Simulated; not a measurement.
Starting structure for a constructed model of the (111) surface of fcc Pd, a pseudomorphic layer of Os in the other hollow (bottom of the slab: a bare face, its two planes held).

```
CELL_PARAMETERS angstrom
      2.78861     0.00000     0.00000
     -1.39431     2.41501     0.00000
      0.00000     0.00000    30.00000
ATOMIC_POSITIONS crystal
  Pd 0.33333 0.66667 0.26906
  Pd 0.66667 0.33333 0.34496
  Pd 0.00000 0.00000 0.42085
  Pd 0.33333 0.66667 0.49675
  Pd 0.66667 0.33333 0.57265
  Pd 0.00000 0.00000 0.64854
  Os 0.66667 0.33333 0.73094
```

Method: PBE (plane waves to 420 eV, PAW).

Set-up: 7 atoms, 13.9 Å thick at the start; mesh 15x15x1; 0.1 eV smearing; dipole correction on; 2 atoms held, the rest relaxed; start symmetry kept, larger cells not searched; no spin, no spin-orbit, no U. Held atoms (counted from 1): 1, 2.

Q: Which atoms move most when this structure relaxes, how far, and what energy is gained?

A: the energy falls by 0.28 eV. In PBE it lies 0.06 eV a 1x1 cell over the lowest computed structure of the same composition (a pseudomorphic layer of Os in the host's stacking). Moves over a fifth of the largest (Å, atoms counted from 1):

```csv
atom,Δx,Δy,Δz
Os7,0.00,0.00,-0.28
```

Path of the relaxation:

```csv
step,E − E_final (eV),largest force component (eV/Å)
1,0.281,1.467
2,0.013,0.423
3,0.003,0.167
4,0.000,0.018
5,0.000,0.018
```
